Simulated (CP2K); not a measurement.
Input and output of a self-consistent single point for Y3Mg (P1, 4 atoms in the cell) (CP2K).

Method of the run: LDA (Pade form), GPW, DZVP-MOLOPT-SR-GTH basis, GTH-PADE potentials (GTH_POTENTIALS) (CP2K).

```
Y3Mg
1.0
    3.53643     0.00000     0.00000
   -1.76822     3.06264     0.00000
    0.00000     0.00000    11.47128
Y Mg
3 1
Direct
  0.00128   0.00044   0.49829
  0.33598   0.66296   0.24771
  0.33299   0.67469   0.75181
  0.99642   0.99524   0.00218
```

Reference input (self-consistent single point, DFT PBEsol, GPW, DZVP-MOLOPT-SR-GTH basis, GTH-PBE potentials (GTH_POTENTIALS)): CUTOFF = 1000 Ry; REL_CUTOFF = 40 Ry; SMEAR/METHOD = FERMI_DIRAC; ELECTRONIC_TEMPERATURE = 1160.45 K; KPOINTS/SCHEME = MONKHORST-PACK 6 6 2; GAMMA_CENTERED = T; XC_FUNCTIONAL = PBE:PBESOL; Y/BASIS_SET = DZVP-MOLOPT-SR-GTH-q11; Y/POTENTIAL = GTH-PBE-q11; Mg/BASIS_SET = DZVP-MOLOPT-SR-GTH-q10; Mg/POTENTIAL = GTH-PBE-q10; METHOD = GPW. This run's input differs from it in these lines:

```diff
@@ -44,6 +44,3 @@
     &XC
-      &XC_FUNCTIONAL
-        &PBE
-          PARAMETRIZATION PBESOL
-        &END PBE
+      &XC_FUNCTIONAL PADE
       &END XC_FUNCTIONAL
@@ -81,3 +78,3 @@
       BASIS_SET DZVP-MOLOPT-SR-GTH-q11
-      POTENTIAL GTH-PBE-q11
+      POTENTIAL GTH-PADE-q11
     &END KIND
@@ -85,3 +82,3 @@
       BASIS_SET DZVP-MOLOPT-SR-GTH-q10
-      POTENTIAL GTH-PBE-q10
+      POTENTIAL GTH-PADE-q10
     &END KIND
```

Output (repeated stretches shortened):

```
 SCF WAVEFUNCTION OPTIMIZATION

  Step     Update method      Time    Convergence         Total energy    Change
     1 NoMix/Diag. 0.20E+00      -     1.57623033      -179.1133877729 -1.79E+02
     2 Broy./Diag. 0.20E+00      -     0.07889227      -178.8668075227  2.47E-01
     3 Broy./Diag. 0.20E+00      -     0.18790731      -178.6892988055  1.78E-01
     4 Broy./Diag. 0.20E+00      -     0.08027399      -178.7068556916 -1.76E-02
     5 Broy./Diag. 0.20E+00      -     0.18629822      -178.3869395234  3.20E-01
     6 Broy./Diag. 0.20E+00      -     0.00623792      -178.3570464581  2.99E-02
   [... 7 lines left out ...]
    14 Broy./Diag. 0.20E+00      -     0.00024188      -178.2818179228 -4.03E-07
    15 Broy./Diag. 0.20E+00      -     0.00000531      -178.2820133744 -1.95E-04
    16 Broy./Diag. 0.20E+00      -     0.00002125      -178.2820054547  7.92E-06
    17 Broy./Diag. 0.20E+00      -     0.00000062      -178.2820087452 -3.29E-06
  *** SCF run converged in    17 steps ***

  Overlap energy of the core charge distribution:               0.00000000000000
  Self energy of the core charge distribution:               -349.30600361071970
  Core Hamiltonian energy:                                     87.22404394473723
  Hartree energy:                                             107.05029349115966
  Exchange-correlation energy:                                -23.24349750795972
  Electronic entropic energy:                                  -0.00684505976104
  Fermi energy:                                                 0.24669483661187

  Total energy:                                              -178.28200874519212
  Total energy (extrapolated to T->0):                       -178.27858621531161

                     Mulliken Population Analysis

   [... lines left out ...]

 STRESS| Analytical stress tensor [bar]
 STRESS|                        x                   y                   z
 STRESS|      x       -2.77206386818E+04   2.68575833506E+01   4.40883590084E+02
 STRESS|      y        2.68575833506E+01  -2.87165598987E+04  -5.66495844465E+02
 STRESS|      z        4.40883590084E+02  -5.66495844465E+02  -3.67791836321E+04
 STRESS| 1/3 Trace                                            -3.10721274042E+04
```

The run converged in 17 iterations. Against the reference run the pressure goes from -1.20 to -3.11 GPa and the largest force goes from 0.076 to 0.110 eV/Å. The rise in the force is no effect of the functional to rely on: the forces of this run should sum to zero but leave a net 0.0013 hartree/bohr, as large as the rise itself, which points to numerical noise of the integration grid.

The starting cell comes from a database of computed structures (which also holds hypothetical and non-ambient phases and stackings), without a prior relaxation at this level. Its atoms were displaced at random from the sites of space group no. 187. Values carry the incompleteness of an atom-centred basis. With a pressure of about -3 GPa the cell is away from its equilibrium volume at this level.

Cost on one core of a shared machine: roughly 3 min.
